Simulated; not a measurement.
```
CELL_PARAMETERS angstrom
      0.00000     4.40717     4.42021
      4.42021     0.00000     4.42021
      4.42021     4.40717     0.00000
ATOMIC_POSITIONS crystal
  Ti 0.00000 0.00000 0.00000
  Nb 0.00000 0.00000 0.50000
  Ti 0.00000 0.50000 0.00000
  Nb 0.00000 0.50000 0.50000
  Nb 0.50000 0.00000 0.00000
  Ti 0.50000 0.00000 0.50000
  Nb 0.50000 0.50000 0.00000
  Ti 0.50000 0.50000 0.50000
  C  0.25000 0.25000 0.25000
  C  0.25000 0.25000 0.75000
  C  0.25000 0.75000 0.25000
  C  0.25000 0.75000 0.75000
  C  0.75000 0.25000 0.25000
  C  0.75000 0.25000 0.75000
  C  0.75000 0.75000 0.25000
  C  0.75000 0.75000 0.75000
```

The mixing enthalpy is taken against the end members in the rock salt type, relaxed in the same cell and mesh.

These are PBE (plane waves to 420 eV, PAW) values and carry that method's errors. Scalar-relativistic, without spin–orbit coupling; the runs are not spin-polarised. Its k-point mesh 5×5×5, Fermi–Dirac width 0.05 eV.

Give the composition and order of this alloy cell, and its volume, bond lengths and mixing enthalpy.

A 16-atom cell of (Ti,Nb)C started in the rock salt structure, site fractions Ti 0.500, Nb 0.500, short-range order -0.33 in the first shell of the mixed sites (0 is random, a negative value favours unlike neighbours), space group P4/mmm at the end, an ordered arrangement that its symmetry holds.
```
Property                                                                                               Result
----------------------------------------------------------  -------------------------------------------------
volume per atom                                                                                      10.76 Å³
C–Ti bonds                                                       2.208 Å on average, from 2.204 to 2.210 (24)
C–Nb bonds                                                       2.208 Å on average, from 2.204 to 2.210 (24)
mixing enthalpy per site of the mixed sublattice                                                      -54 meV
departure of the mean lattice parameter from Vegard's line                        about 0.15 % above the line
```
